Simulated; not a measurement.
Take ZnTe in the zinc blende structure (space group F-43m, No. 216; a = 6.179 Å) as the base. Axes: x, y, z lie along the cube axes.

(Cell as relaxed with PBE.)

Levels (PAW): PBE (420 eV, no spin-orbit coupling); r2SCAN (500 eV, without spin-orbit coupling).

Each level relaxes its own structure.

| base | PBE | r2SCAN |
|---|---|---|
| volume per atom | 29.49 Å³ | 28.56 Å³ |
| lattice parameter a | 6.179 Å | 6.113 Å |
| band gap | 1.08 eV | 1.79 eV |

It is then changed as follows: uniaxial strain ε_zz = +4.85 %, all other strain components held at zero; the atoms relax in the strained cell.

```csv
quantity,PBE,r2SCAN
energy relative to the base (free energy F),+13 meV/atom,+14 meV/atom
"stress (xx, yy, zz, yz, xz, xy; compression positive)","(-1.34, -1.34, -2.86, 0.00, 0.00, 0.00) GPa","(-1.57, -1.57, -3.25, 0.00, 0.00, 0.00) GPa"
"valley order (the lowest conduction-band minima on the path, energy above the VBM, named in the base's zone)","Γ 0.79 eV; L along [111] 1.59 eV; a point along [010], about 0.9 Å⁻¹ from Γ 2.15 eV","Γ 1.48 eV; L along [111] 2.05 eV; a point along [010], about 0.9 Å⁻¹ from Γ 2.42 eV; a point along [001], about 0.9 Å⁻¹ from Γ 2.80 eV"
shift of the gap caused by the change,-0.28 eV,-0.31 eV
electron mass,"0.068 mₑ along z, 0.064 mₑ across (at Γ)",0.10 mₑ (at Γ)
```

PBE's energy relative to the base lies 1.3 meV/atom below r2SCAN's; both put the valleys in the order Γ, L, then the point along [010]; PBE's shift of the gap caused by the change lies 0.03 eV above r2SCAN's. Neither level is exact; r2SCAN is the comparison here, not a measurement.

Spin-orbit coupling, missing from the scalar runs, can matter with Te. Masses are band curvatures over ±0.01 Å⁻¹ around the edge. Stability against distortions was not tested.
